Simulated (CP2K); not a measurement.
CP2K run on Mo2WSe2S4 (P3m1, 9 atoms in the cell, a slab of three layers with vacuum along c): self-consistent single point.

Method: PBEsol, GPW, DZVP-MOLOPT-SR-GTH basis, GTH-PBE potentials (GTH_POTENTIALS) run with CP2K.

The change in words: lattice scaled by 1.015. Reference geometry:
```
CELL_PARAMETERS angstrom
      3.23291     0.00000     0.00000
     -1.61645     2.79978     0.00000
      0.00000     0.00000    30.20289
ATOMIC_POSITIONS crystal
  Mo 0.00000 0.00000 0.11286
  Mo 0.33333 0.66667 0.34824
  W  0.00000 0.00000 0.57988
  Se 0.33333 0.66667 0.05627
  Se 0.33333 0.66667 0.16936
  S  0.00000 0.00000 0.39962
  S  0.33333 0.66667 0.52829
  S  0.33333 0.66667 0.63146
  S  0.00000 0.00000 0.29686
```

Reference input (self-consistent single point, DFT PBEsol, GPW, DZVP-MOLOPT-SR-GTH basis, GTH-PBE potentials (GTH_POTENTIALS)): CUTOFF = 500 Ry; REL_CUTOFF = 40 Ry; KPOINTS/SCHEME = MONKHORST-PACK 8 8 1; GAMMA_CENTERED = T; XC_FUNCTIONAL = PBE:PBESOL; Mo/BASIS_SET = DZVP-MOLOPT-SR-GTH-q14; Mo/POTENTIAL = GTH-PBE-q14; W/BASIS_SET = DZVP-MOLOPT-SR-GTH-q14; W/POTENTIAL = GTH-PBE-q14; Se/BASIS_SET = DZVP-MOLOPT-SR-GTH-q6; Se/POTENTIAL = GTH-PBE-q6; S/BASIS_SET = DZVP-MOLOPT-SR-GTH-q6. This run's input differs from it in these lines:

```diff
@@ -62,4 +62,4 @@
     &CELL
-      ABC 3.23291000 3.23290984 30.20289000
-      ALPHA_BETA_GAMMA 90.00000000 90.00000000 120.00000167
+      ABC 3.28140400 3.28140381 30.65593300
+      ALPHA_BETA_GAMMA 90.00000000 90.00000000 120.00000196
       PERIODIC XYZ
```

Log, with long lists cut:

```
 SCF WAVEFUNCTION OPTIMIZATION

  Step     Update method      Time    Convergence         Total energy    Change
     1 NoMix/Diag. 0.30E+00      -     1.43538291      -265.0385072934 -2.65E+02
     2 Broy./Diag. 0.30E+00      -     0.32672071      -268.7757185704 -3.74E+00
     3 Broy./Diag. 0.30E+00      -     0.10684073      -264.4421157318  4.33E+00
     4 Broy./Diag. 0.30E+00      -     0.03368418      -264.7450447355 -3.03E-01
     5 Broy./Diag. 0.30E+00      -     0.02431182      -264.0566827941  6.88E-01
     6 Broy./Diag. 0.30E+00      -     0.00707678      -264.2151517232 -1.58E-01
   [... 13 lines left out ...]
    20 Broy./Diag. 0.30E+00      -     0.00000725      -264.2907434099  1.11E-05
    21 Broy./Diag. 0.30E+00      -     0.00000195      -264.2907532106 -9.80E-06
    22 Broy./Diag. 0.30E+00      -     0.00000144      -264.2907382307  1.50E-05
    23 Broy./Diag. 0.30E+00      -     0.00000045      -264.2907361442  2.09E-06
  *** SCF run converged in    23 steps ***

  Overlap energy of the core charge distribution:               0.00000000104292
  Self energy of the core charge distribution:               -496.09880744895969
  Core Hamiltonian energy:                                    109.84303816953192
  Hartree energy:                                             158.10686212290446
  Exchange-correlation energy:                                -36.14182898869851

  Total energy:                                              -264.29073614417888

                     Mulliken Population Analysis

 #  Atom  Element  Kind  Atomic population                           Net charge
       1     Mo       1         14.212422                             -0.212422
       2     Mo       1         14.705453                             -0.705453
   [... lines left out ...]

 STRESS| Analytical stress tensor [bar]
 STRESS|                        x                   y                   z
 STRESS|      x       -6.02479231234E+04  -1.24905471608E+01  -2.05952510166E-04
 STRESS|      y       -1.24905471608E+01  -6.02624375317E+04  -3.08244580047E-02
 STRESS|      z       -2.05952510166E-04  -3.08244580047E-02  -5.55007765346E+04
 STRESS| 1/3 Trace                                            -5.86703790632E+04
```

The run converged in 23 iterations. Against the reference run the free energy rises by 36.9 meV/atom, the pressure goes from -2.50 to -5.87 GPa, the largest force goes from 0.339 to 1.046 eV/Å and the gap on the mesh goes from 1.020 to 0.903 eV.

The starting cell comes from a database of computed structures (which also holds hypothetical and non-ambient phases and stackings), without a prior relaxation at this level. For this run, on top of that: lattice scaled by 1.015. The fractional coordinates are kept, so the layers themselves are stretched too. The pressures are averaged over the cell with its vacuum and aren't those of a bulk crystal. The 8×8 mesh misses the K point, where such layers often have band edges, so the true gaps can be smaller and their change different. Spin-orbit coupling is off. Values carry the incompleteness of an atom-centred basis. The potentials were made for another functional than the one used. Forces in this geometry exceed 1 eV/Å.

Cost on one core of a shared machine: roughly 2 min.
